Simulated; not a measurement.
The starting structures come from a database of crystals and need not be the phases stable at ambient conditions.

 Where the default PAW files enter, the runs use the earlier of the program's two default sets.

Crystal: BaLiF3 (Pm-3m, cubic perovskite, not sure to be the ambient phase, 5 atoms a cell, 12.7 Å³ an atom); both levels run on this one cell.

Complex bands along the normal of (001) by the program (plane waves, PAW, no spin-orbit coupling). r2SCAN gives a gap of 7.39 eV and a slowest mid-gap decay of 0.520 1/Å.

Problem. What does PBE give on the same cell, and what does that do to the current through 2 nm?

Solution. Gap 6.73 eV, κ = 0.495 1/Å. The mid-gap transmission through 2 nm changes by exp(2 × 20 × (0.520 − 0.495)) = a factor of 2.7 against r2SCAN.

The program is a code for electronic structure.
